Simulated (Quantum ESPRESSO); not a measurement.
Quantum ESPRESSO run on TaNbAl6 (P4/mmm, 8 atoms in the cell): self-consistent single point

Method: PBEsol, PseudoDojo standard norm-conserving (PBESOL) pseudopotentials (plane waves; Quantum ESPRESSO).

The input file:

```fortran
&control
    calculation = 'scf',
    prefix = 'run',
    outdir = './work',
    pseudo_dir = './',
    tprnfor = .true.,
    tstress = .true.,
/
&system
    ibrav = 6,
    celldm(1) = 7.388887729,
    celldm(3) = 2.22643452187,
    nat = 8,
    ntyp = 3,
    ecutwfc = 85,
    occupations = 'smearing',
    smearing = 'fermi-dirac',
    degauss = 0.0036749,
/
&electrons
    conv_thr = 1.0d-10,
/
ATOMIC_SPECIES
Ta   180.9479  Ta.upf
Al    26.9815  Al.upf
Nb    92.9064  Nb.upf
ATOMIC_POSITIONS angstrom
Ta    1.955015500    1.955015500    4.352714000
Al    1.955015500    1.955015500    0.000000000
Al    0.000000000    0.000000000    4.352714000
Al    0.000000000    1.955015500    2.185932971
Al    0.000000000    1.955015500    6.519495029
Al    1.955015500    0.000000000    2.185932971
Al    1.955015500    0.000000000    6.519495029
Nb    0.000000000    0.000000000    0.000000000
K_POINTS automatic
7 7 3  0 0 0
```

Output, abridged:

```
     G-vector sticks info
     --------------------
     sticks:   dense  smooth     PW     G-vecs:    dense   smooth      PW
     Sum        1481    1481    421                95153    95153   14095

     bravais-lattice index     =            6
     lattice parameter (alat)  =       7.3889  a.u.
     unit-cell volume          =     898.1464 (a.u.)^3
     number of atoms/cell      =            8
     number of atomic types    =            3
     number of electrons       =        44.00
     number of Kohn-Sham states=           26
     kinetic-energy cutoff     =      85.0000  Ry
     charge density cutoff     =     340.0000  Ry
     scf convergence threshold =      1.0E-10
     mixing beta               =       0.7000
     number of iterations used =            8  plain     mixing
     Exchange-correlation= PBESOL
                           (   1   4  10   8   0   0   0)

     crystal axes: (cart. coord. in units of alat)
               a(1) = (   1.000000   0.000000   0.000000 )
               a(2) = (   0.000000   1.000000   0.000000 )
               a(3) = (   0.000000   0.000000   2.226435 )

     reciprocal axes: (cart. coord. in units 2 pi/alat)
               b(1) = (  1.000000  0.000000  0.000000 )
               b(2) = (  0.000000  1.000000  0.000000 )
               b(3) = (  0.000000  0.000000  0.449149 )

     ./Ta.upf
     Pseudo is Norm-conserving + core correction, Zval = 13.0
     Using radial grid of 1432 points,  8 beta functions with:

     ./Al.upf
     Pseudo is Norm-conserving + core correction, Zval =  3.0
     Using radial grid of 1876 points,  6 beta functions with:

     ./Nb.upf
     Pseudo is Norm-conserving + core correction, Zval = 13.0
     Using radial grid of 1660 points,  6 beta functions with:

     atomic species   valence    mass     pseudopotential
     Ta               13.00   180.94790     Ta( 1.00)
     Al                3.00    26.98150     Al( 1.00)
     Nb               13.00    92.90640     Nb( 1.00)

     16 Sym. Ops., with inversion, found

   Cartesian axes

     site n.     atom                  positions (alat units)
         1        Ta     tau(   1) = (   0.5000000   0.5000000   1.1132173  )
         2        Al     tau(   2) = (   0.5000000   0.5000000   0.0000000  )
         3        Al     tau(   3) = (   0.0000000   0.0000000   1.1132173  )
         4        Al     tau(   4) = (   0.0000000   0.5000000   0.5590577  )
         5        Al     tau(   5) = (   0.0000000   0.5000000   1.6673768  )
         6        Al     tau(   6) = (   0.5000000   0.0000000   0.5590577  )
         7        Al     tau(   7) = (   0.5000000   0.0000000   1.6673768  )
         8        Nb     tau(   8) = (   0.0000000   0.0000000   0.0000000  )

     number of k points=    20  Fermi-Dirac smearing, width (Ry)=  0.0037
                       cart. coord. in units 2pi/alat
        k(    1) = (   0.0000000   0.0000000   0.0000000), wk =   0.0136054
        k(    2) = (   0.0000000   0.0000000   0.1497162), wk =   0.0272109
        k(    3) = (   0.0000000   0.1428571   0.0000000), wk =   0.0544218
   [... 17 lines left out ...]

     Dense  grid:    95153 G-vectors     FFT dimensions: (  45,  45, 100)

     Initial potential from superposition of free atoms

     starting charge      43.9830, renormalised to      44.0000

     Self-consistent Calculation

     iteration #  1     ecut=    85.00 Ry     beta= 0.70
     Davidson diagonalization with overlap
     ethr =  1.00E-02,  avg # of iterations =  2.5

     Threshold (ethr) on eigenvalues was too large:
     Diagonalizing with lowered threshold

     Davidson diagonalization with overlap
     ethr =  7.71E-04,  avg # of iterations =  2.5

     total energy              =    -282.51869654 Ry
     estimated scf accuracy    <       0.36688182 Ry

     iteration #  2     ecut=    85.00 Ry     beta= 0.70
     Davidson diagonalization with overlap
     ethr =  8.34E-04,  avg # of iterations =  7.6

     total energy              =    -281.43421084 Ry
     estimated scf accuracy    <      16.43304710 Ry

     iteration #  3     ecut=    85.00 Ry     beta= 0.70
     Davidson diagonalization with overlap
     ethr =  8.34E-04,  avg # of iterations =  8.1

     total energy              =    -282.68502088 Ry
     estimated scf accuracy    <       0.29332964 Ry

   [... 11 blocks of this kind left out ...]

     iteration # 15     ecut=    85.00 Ry     beta= 0.70
     Davidson diagonalization with overlap
     ethr =  6.15E-13,  avg # of iterations =  5.0

     total energy              =    -282.71337395 Ry
     estimated scf accuracy    <          1.6E-10 Ry

     iteration # 16     ecut=    85.00 Ry     beta= 0.70
     Davidson diagonalization with overlap
     ethr =  3.60E-13,  avg # of iterations =  1.9

     End of self-consistent calculation

          k = 0.0000 0.0000 0.0000 ( 11885 PWs)   bands (ev):

   -57.0161 -43.8266 -23.5603 -23.5603 -23.3809 -20.0127 -20.0127 -19.8516
     0.3981   2.3008   2.6876   6.9999   7.6074   7.9818   8.1840   8.7260
     8.7260   9.5455   9.5455   9.7052  10.7461  10.7461  10.8472  11.1007
    12.1446  12.1450

          k = 0.0000 0.0000 0.1497 ( 11884 PWs)   bands (ev):

   -57.0161 -43.8266 -23.5603 -23.5603 -23.3809 -20.0127 -20.0127 -19.8516
     0.6169   1.3928   3.9391   5.5902   7.7214   8.0206   8.8645   8.8645
     9.2375   9.2375   9.3293   9.8708  10.8671  11.0776  11.1819  11.1819
    11.8812  11.8812

   [... 18 blocks of this kind left out ...]

     the Fermi energy is    10.8060 ev

!    total energy              =    -282.71337395 Ry
     estimated scf accuracy    <          7.5E-12 Ry
     smearing contrib. (-TS)   =      -0.00065943 Ry
     internal energy E=F+TS    =    -282.71271452 Ry

     The total energy is F=E-TS. E is the sum of the following terms:
     one-electron contribution =     -84.02623711 Ry
     hartree contribution      =      58.86807869 Ry
     xc contribution           =     -68.43133657 Ry
     ewald contribution        =    -189.12321953 Ry

     convergence has been achieved in  16 iterations

     Forces acting on atoms (cartesian axes, Ry/au):

     atom    1 type  1   force =     0.00000000    0.00000000    0.00000000
     atom    2 type  2   force =     0.00000000    0.00000000    0.00000000
     atom    3 type  2   force =     0.00000000    0.00000000    0.00000000
     atom    4 type  2   force =     0.00000000    0.00000000   -0.00039634
     atom    5 type  2   force =     0.00000000    0.00000000    0.00039634
     atom    6 type  2   force =     0.00000000    0.00000000   -0.00039634
     atom    7 type  2   force =     0.00000000    0.00000000    0.00039634
     atom    8 type  3   force =     0.00000000    0.00000000    0.00000000

     Total force =     0.000793     Total SCF correction =     0.000003

          total   stress  (Ry/bohr**3)                   (kbar)     P=      -76.57
  -0.00053801   0.00000000   0.00000000          -79.14        0.00        0.00
   0.00000000  -0.00053801   0.00000000            0.00      -79.14        0.00
   0.00000000   0.00000000  -0.00048549            0.00        0.00      -71.42

   JOB DONE.
```

The run converged in 16 iterations.

The starting cell comes from a database of computed structures (which also holds hypothetical and non-ambient phases and stackings), without a prior relaxation at this level. Its lattice was rescaled by a random factor within 2.5 % of one. Spin polarisation is off. With a pressure of about -8 GPa the cell is away from its equilibrium volume at this level.

Cost on one core of a shared machine: roughly 3 min.
